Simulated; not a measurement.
## WSe2: transverse stress against strain

WSe2 (2H layered, P6_3/mmc, 19.843 Å³/atom at rest, c along z) under a strain ε along a direction in the basal plane (axis x), the other axes held. PBE-D3(BJ) in a plane-wave DFT program (PAW, default set), 420 eV, 12×12×3 Γ-centred mesh, Fermi-Dirac smearing 0.05 eV; ions are relaxed within the symmetry of each cell. Stress is positive for a compressed cell.

Here s stands for strain and y for stress zz.

```csv
strain (%),stress zz (GPa)
-3.00,?
-1.20,0.16
-0.60,0.07
0.00,0.00
0.60,-0.07
1.20,-0.13
```

### Question
Using a straight line, estimate the missing y at s = -3.00 from the other rows, showing the fit.

### Answer
Means: s 0, y 0.006. About the means, the sum of products is -0.43200 and the sum of squares of s is 3.6000; the slope is their ratio. Least squares gives y = 0.006 - 0.1200·s. Residuals (row less fit): 0.010, -0.008, -0.006, -0.004, 0.008; standard error 0.010 (degrees of freedom: 3). The slope gives the elastic constant C13 = 12.0 ± 0.5 GPa. At the withheld row, y = 0.006 - 0.1200 × (-3.0) = 0.366 GPa. The calculation gives 0.42 GPa, 0.054 GPa above the prediction (9.8 % of the range of y in the table). The row lies outside the fitted rows, so this is an extrapolation. From the scatter of the fitted rows alone, a prediction at this place has a standard error of 0.019 GPa, so the miss is 2.8 times that.

One order more doesn't follow all runs of the series either: the slope changes along it. Rows are the converged runs of the series near zero and its far end; series whose fitted rows scatter by over a few per cent of the range, as at a crossing or softening among them, aren't shown in this form. Most that stay on the fit to the last digits aren't either.
